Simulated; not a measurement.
Structures of equal composition on the (115) surface of germanium: 2 pairs of surface atoms bonded, Cl on both atoms of one pair (paired Ge at depth 0.0 Å), H elsewhere; 2 pairs of surface atoms bonded, Cl on both atoms of one pair (paired Ge at depth 1.1 Å), H elsewhere. The slabs share one bottom face, and each structure is named by its start. These are constructed structures in small cells; real faces may alloy, dewet or reconstruct in larger ones, and not all known structures of the face are among them. Slabs of about 15 Å with all that they carry, Fermi-Dirac smearing of 0.025 eV. Bottom of the slabs: built like the top, H on every dangling bond, free. Relaxed from the named starts with such symmetry as they have, on meshes of like density; energies extrapolated to zero smearing; no spin-orbit coupling, no U. Spin-polarised runs, if any, are marked in brackets, and their order is one that fits the cell; the others ran without spin. Where a second, spin-polarised start was run, the lower counts.

Computed with PBE (plane waves to 420 eV, PAW).

Problem. Rank these by energy per 1x1 cell (lowest first), as PBE gives it.

Solution. 2 pairs of surface atoms bonded, Cl on both atoms of one pair (paired Ge at depth 1.1 Å), H elsewhere (0.000 eV, gap 0.90 eV on the mesh), 2 pairs of surface atoms bonded, Cl on both atoms of one pair (paired Ge at depth 0.0 Å), H elsewhere (0.025 eV, gap 0.93 eV on the mesh)
